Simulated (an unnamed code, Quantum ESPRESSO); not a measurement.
A Quantum ESPRESSO input for a self-consistent single point of a (100) slab of Li3Bi (cut from a parent of space group no. 225; 8 atoms in the cell) (DFT, PBE, plane waves, PseudoDojo standard norm-conserving (PBE) pseudopotentials):

```fortran
&CONTROL
    calculation = 'scf'
    prefix = 'bili3'
    outdir = './tmp'
    pseudo_dir = './'
    verbosity = 'high'
    tprnfor = .true.
    tstress = .true.
/
&SYSTEM
    ibrav = 0
    nat = 8
    ntyp = 2
    ecutwfc = 75
    occupations = 'smearing'
    smearing = 'gaussian'
    degauss = 0.019992
/
&ELECTRONS
    conv_thr = 1.0d-9
    mixing_beta = 0.4
    mixing_mode = 'local-TF'
/
ATOMIC_SPECIES
Bi   208.9804  Bi.upf
Li     6.9400  Li.upf
CELL_PARAMETERS {angstrom}
   4.731244000     0.000000000     0.000000000
  -4.731244000     4.731244000     0.000000000
   0.000000000     0.000000000    15.018300000
ATOMIC_POSITIONS {crystal}
Bi    0.000000000    0.000000000    0.667073000
Bi    0.000000000    0.500000000    0.444311000
Li    0.500000000    0.000000000    0.332927000
Li    0.500000000    0.500000000    0.332927000
Li    0.000000000    0.000000000    0.444311000
Li    0.500000000    0.500000000    0.555689000
Li    0.500000000    0.000000000    0.555689000
Li    0.000000000    0.500000000    0.667073000
K_POINTS {automatic}
8 8 1  0 0 0
```

Problem. Translate this input to the unnamed code.

Solution. One input that does it (others would too):

Unnamed-code input:
```yaml
# BiLi3
crystal:
  lattice:
    - [4.731244, 0.000000, 0.000000]
    - [-4.731244, 4.731244, 0.000000]
    - [0.000000, 0.000000, 15.018300]
  atoms:
    - { symbol: Bi, position_ang: [0.000000, 0.000000, 10.018302] }
    - { symbol: Bi, position_ang: [-2.365622, 2.365622, 6.672796] }
    - { symbol: Li, position_ang: [2.365622, 0.000000, 4.999998] }
    - { symbol: Li, position_ang: [0.000000, 2.365622, 4.999998] }
    - { symbol: Li, position_ang: [0.000000, 0.000000, 6.672796] }
    - { symbol: Li, position_ang: [0.000000, 2.365622, 8.345504] }
    - { symbol: Li, position_ang: [2.365622, 0.000000, 8.345504] }
    - { symbol: Li, position_ang: [-2.365622, 2.365622, 10.018302] }
basis:
  ecutwfc: 420.0 eV
kpoints:
  mp_grid: { grid: [8, 8, 1] }
hamiltonian:
  xc: pbe
  pseudopotentials: { paw: { folder: ./paw }, kind: paw }
scf:
  occupations: { method: gaussian, width: 0.272 eV }
output:
  forces: true
  eigenvalues: true
  stress: true
```

Basis, cutoffs, solver keys and any potentials are the target program's own. This input uses DFT, PBE, plane waves, PAW files.

The starting cell comes from a database of computed structures (which also holds hypothetical and non-ambient phases and stackings), without a prior relaxation at this level. The slab is cut from that crystal, and its faces are unrelaxed.
